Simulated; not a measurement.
The reference is AlN in the wurtzite structure (space group P6_3mc, No. 186; a = 3.114 Å, c = 4.983 Å).

The change: full substitution N → Cl; the structure is relaxed again.

Levels (PAW, earlier PAW set): PBEsol (420 eV, no spin-orbit coupling); r2SCAN (500 eV, without spin-orbit coupling).

The geometry is relaxed with PBEsol.

```
Property                                       Value
--------------------  ------------------------------
PBEsol gap character  indirect, H → L–M (17 % along)
PBEsol pressure                             0.00 GPa
PBEsol band gap                              1.66 eV
```

With r2SCAN at the same geometry, the gap character is still indirect, H → L–M (17 % along); the pressure goes from zero to 1.12 GPa; the band gap goes up by 0.21 eV (1.66 eV → 1.87 eV).

Single points use the geometry relaxed with PBEsol. Their cutoffs differ, which shifts pressures a little. Stability against distortions was not tested. As relaxed here, AlCl is a hypothetical phase, not in the database extracts checked. AlCl changed shape or symmetry markedly on relaxing and may have left the parent's structure type.
